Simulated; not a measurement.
Starting geometry of a relaxation of a model of amorphous silicon nitride (Si30N40), as a machine-learned potential (CHGNet) and a short ab initio anneal left it, thermal displacements included (the thermostat lags, so the frame can be far hotter than the set 300 K). It is a model cell: composition and starting density were chosen by hand, and all elements were melted together.

```xyz
70
Lattice="9.1229 0.0000 0.0000 0.0000 9.1229 0.0000 0.0000 0.0000 9.1229" Properties=species:S:1:pos:R:3 pbc="T T T"
Si     6.2016     7.1438     2.4406
Si     4.7117     5.8381     8.1810
Si     8.3216     0.9307     8.2678
Si     6.0961     8.7519     7.5234
Si     8.6015     8.9144     1.8000
Si     2.2358     4.2728     8.6869
Si     4.5424     2.0260     0.0744
Si     9.0755     5.6425     1.3677
Si     1.5886     3.3936     5.1845
Si     8.6729     4.0329     8.1167
Si     6.1340     2.9933     3.6722
Si     0.7018     0.6902     4.5620
Si     8.7842     6.9472     4.0470
Si     3.8315     5.3437     3.8076
Si     0.0103     3.9074     3.4643
Si     1.1756     8.0691     8.6923
Si     6.6602     5.1577     5.8482
Si     2.3442     6.0285     6.5421
Si     4.2328     8.4482     0.3344
Si     2.0583     1.6793     2.7462
Si     1.7472     2.0033     7.5180
Si     8.2826     6.8827     6.9402
Si     4.8768     7.1986     5.5375
Si     7.4819     2.7323     1.1584
Si     5.4376     4.6122     1.5812
Si     4.4072     0.5522     2.8086
Si     2.5205     7.8739     4.0571
Si     7.8633     2.5259     5.8445
Si     2.6636     6.3381     1.1456
Si     6.7867     0.2391     4.4693
N      8.0229     2.3529     7.4702
N      5.3386     6.3910     3.9851
N      2.5237     4.8316     5.2342
N      7.7745     3.0556     2.8302
N      3.6201     1.6903     1.6484
N      5.3639     7.3473     8.4176
N      5.1327     0.5972     8.5918
N      0.9158     0.5878     8.1638
N      2.6579     7.7314     0.2291
N      2.8925     6.5848     2.8687
N      4.9018     8.2688     1.9302
N      6.5915     5.7413     1.5638
N      9.1177     7.4408     0.8385
N      4.1640     5.3211     0.6141
N      9.0438     5.5508     3.1064
N      4.7764     3.9701     3.1680
N      5.1647     5.7661     6.4599
N      0.4800     0.7628     2.7948
N      7.8720     6.4180     5.3139
N      7.7087     1.0135     0.6979
N      3.0861     2.7023     8.3941
N      2.8910     0.5106     3.6372
N      0.8108     6.8331     7.5157
N      0.9088     8.0774     4.3800
N      7.6114     5.3887     7.5004
N      8.6100     3.8925     0.6482
N      1.6286     5.0146     1.0247
N      6.4613     3.5209     5.2741
N      7.5578     8.0970     2.9990
N      1.6366     3.2523     3.4214
N      5.6984     8.7489     5.8328
N      3.0137     5.4218     7.8962
N      9.0159     3.7603     5.2530
N      5.7204     3.0553     0.8622
N      7.8130     8.4431     7.5483
N      1.0487     3.6499     7.5150
N      5.6854     1.2202     3.6739
N      8.2312     0.9856     5.1412
N      3.1353     7.3179     5.5452
N      1.6624     1.5361     5.8902
```

The numbers are results of PBE, scalar-relativistic without spin-orbit coupling (plane waves to 420 eV, PAW), not measurements. Sampling: the zone centre alone; Fermi-Dirac width 0.02 eV; no spin polarisation. The cell may change its volume and shape.

Neighbours within Si-Si 2.60 Å, Si-N 2.08 Å, N-N 1.70 Å count as bonded. Two cations that share two anions don't count as bonded, nor two that share one unless they lie closer than Si-Si 2.38 Å.

### Question
What does the relaxation do?

### Answer
The energy falls by 181 meV/atom in 9 steps, and the largest force component goes from 3.84 to 0.012 eV/Å. The run converged. The volume changes by +1.1 %, to 767.7 Å³ (the energy change holds a step of up to some meV/atom where a fresh plane-wave basis is taken at the new cell). Stress components of up to 0.0 GPa stay. Mean coordination at one set of cut-offs (metal atoms count anions alone where O, N, F or Cl are present): Si 3.97 to 4.00, N 2.98 to 3.00. A later run seeded with moments lost them.

### Question
Which 6 atoms move most, and how (Å, apart from the cell's own change and a common shift)?

### Answer

| atom | dx | dy | dz |
|---|---|---|---|
| N57 | -0.12 | 0.22 | -0.25 |
| N39 | 0.11 | 0.11 | 0.26 |
| Si17 | 0.17 | -0.02 | 0.22 |
| N60 | -0.12 | -0.18 | -0.15 |
| N53 | 0.13 | 0.09 | -0.21 |
| N62 | 0.03 | 0.12 | -0.21 |
